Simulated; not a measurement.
monolayer 1T PtSe2 under biaxial strain, atoms relaxed at each strain; no spin-orbit coupling. The unstrained cell has an area of 12.168 Å². With ΔE the energy over the unstrained sheet and ε the strain as a fraction, ΔE/ε² = A·(C11 + C12) + c·ε for a hexagonal sheet at rest.

Level of theory: PBE (plane waves to 420 eV, PAW).

```csv
run,strain (%),ΔE/ε² (eV a cell)
-4 %,-4,71.9
-2 %,-2,?
+2 %,2,68.3
+4 %,4,66.1
+6 %,6,64.0
```

**Question.** Fit a straight line y = a·x + b by least squares to the 4 complete rows (x: strain (%); y: ΔE/ε² (eV a cell)).

**Answer.** the means are x̄ = 2.00 and ȳ = 67.575; Σ(x − x̄)² = 56.000 and Σ(x − x̄)(y − ȳ) = -43.200, so a = -0.771 and b = ȳ − a·x̄ = 69.12. The largest residual is 0.73. The intercept gives the biaxial modulus C11 + C12 = b/A = 91 N/m (1 eV/Å² = 16.02 N/m); the slope is the softening under tension.

**Question.** What does the line predict for the withheld row, -2 %, and what did the calculation give?

**Answer.** the line gives 70.7; the calculation gave 70.5, a miss of -0.2, of the size of the fitted rows' scatter and rounding.
